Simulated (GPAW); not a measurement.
Worked example: self-consistent single point of Sb₂Te₃ (R-3m, 5 atoms in the cell) in GPAW.

Computed with PBE, GPAW PAW datasets PBE (gpaw-data 1.0.1) (plane waves; GPAW 25.7.0).

```yaml
crystal:
  lattice:
    - [2.17348, 1.25486, 10.69840]
    - [-2.17348, 1.25486, 10.69840]
    - [0.00000, -2.50972, 10.69840]
  atoms:
    - { symbol: Sb, position: [0.60420, 0.60420, 0.60420] }
    - { symbol: Sb, position: [0.39580, 0.39580, 0.39580] }
    - { symbol: Te, position: [0.78254, 0.78254, 0.78254] }
    - { symbol: Te, position: [0.21746, 0.21746, 0.21746] }
    - { symbol: Te, position: [0.00000, 0.00000, 0.00000] }
```

Reference input (self-consistent single point, DFT PBE, plane waves, GPAW PAW datasets PBE (gpaw-data 1.0.1)): mode = pw; ecut = 600 eV; xc = PBE; kpts = 4 4 4; mesh shift (steps) = 0 0 0; occupations.name = methfessel-paxton; occupations.width = 0.2 eV; occupations.order = 0; nbands = -8; convergence.density = 1e-05 e/electron; convergence.energy = 1e-05 eV/electron; convergence.bands = -6. This run's input differs from it in these lines:

```diff
@@ -17,3 +17,3 @@
             xc='PBE',
-            kpts={'size': (4, 4, 4), 'gamma': True},
+            kpts=(5, 5, 5),
             occupations={'name': 'methfessel-paxton', 'width': 0.2, 'order': 0},
```

Log, with long lists cut:

```
     iter     time        total  log10-change:
                         energy   eigst   dens
iter:   1 --:--:--   -19.069552   +0.60
iter:   2 --:--:--   -19.160918   -0.26  -1.38
iter:   3 --:--:--   -19.099566   -1.22  -1.43
iter:   4 --:--:--   -19.131873   -1.71  -1.57
iter:   5 --:--:--   -19.129139   -2.64  -1.77
iter:   6 --:--:--   -19.142795   -3.28  -1.78
iter:   7 --:--:--   -19.093598   -2.75  -1.73
iter:   8 --:--:--   -19.091648   -3.80  -2.54
iter:   9 --:--:--   -19.090990   -4.70  -2.68
iter:  10 --:--:--   -19.090701   -4.82  -2.82
iter:  11 --:--:--   -19.090599c  -5.48  -3.17
iter:  12 --:--:--   -19.090597c  -6.50  -3.39
iter:  13 --:--:--   -19.090611c  -6.42  -3.42
iter:  14 --:--:--   -19.090608c  -6.43  -3.67
iter:  15 --:--:--   -19.090608c  -6.89  -4.02
iter:  16 --:--:--   -19.090608c  -7.99c -4.09
iter:  17 --:--:--   -19.090607c  -8.60c -4.12
iter:  18 --:--:--   -19.090607c  -7.82c -4.22
iter:  19 --:--:--   -19.090607c  -8.40c -4.56
iter:  20 --:--:--   -19.090607c  -9.05c -4.71
iter:  21 --:--:--   -19.090607c  -8.71c -4.77
iter:  22 --:--:--   -19.090607c  -9.13c -5.05c
Converged after 22 iterations.

Dipole moment: (-0.000000, 0.000000, 0.000000) |e|*Ang

Energy contributions relative to reference atoms: (reference = -906935.166797)

Kinetic:        +12.219353
Potential:      -16.055541
External:        +0.000000
XC:             -16.084533
Entropy (-ST):   -0.002448
Local:           +0.831338
SIC:             +0.000000
--------------------------
Free energy:    -19.091831
Extrapolated:   -19.090607

Showing only first 2 kpts
 Kpt  Band  Eigenvalues  Occupancy
  0    22      4.20764    2.00000
  0    23      5.11487    1.82036
  0    24      5.41388    0.43984
  0    25      5.82997    0.00020

  1    22      4.22497    2.00000
  1    23      4.71080    1.99997
  1    24      6.18936    0.00000
  1    25      6.65240    0.00000

Fermi level: 5.30464

Gap: 0.299 eV
Transition (v -> c):
   [... lines left out ...]
Energy (eV): -19.090607

Forces in eV/Ang:
  0 Sb    0.00000    0.00000   -0.01528
  1 Sb    0.00000   -0.00000    0.01528
  2 Te    0.00000    0.00000   -0.13397
  3 Te    0.00000   -0.00000    0.13397
  4 Te    0.00000    0.00000    0.00000

Stress tensor:
     0.005761     0.000000     0.000000
     0.000000     0.005761    -0.000000
     0.000000    -0.000000     0.006354
Stress (GPa, Voigt): [ 0.9231  0.9231  1.018  -0.      0.      0.    ]
```

The run converged in 22 iterations. GPAW prints stress with tension positive. Against the reference run the free energy goes up by 1.9 meV/atom, the pressure hardly changes (-1.02 to -0.95 GPa) and the largest force goes from 0.200 to 0.134 eV/Å.

The starting cell comes from a database of computed structures (which also holds hypothetical and non-ambient phases and stackings), without a prior relaxation at this level. Its lattice was rescaled by a random factor within 2.5 % of one. Spin-orbit coupling is off. The run gives no clean gap (levels at the Fermi energy touch, overlap or are partly filled at this smearing), which alone does not show that the compound is a metal. The log's line on a gap gives a spacing of levels on this mesh, which the program prints for metals too.

Cost on one core of a shared machine: roughly 5 min.
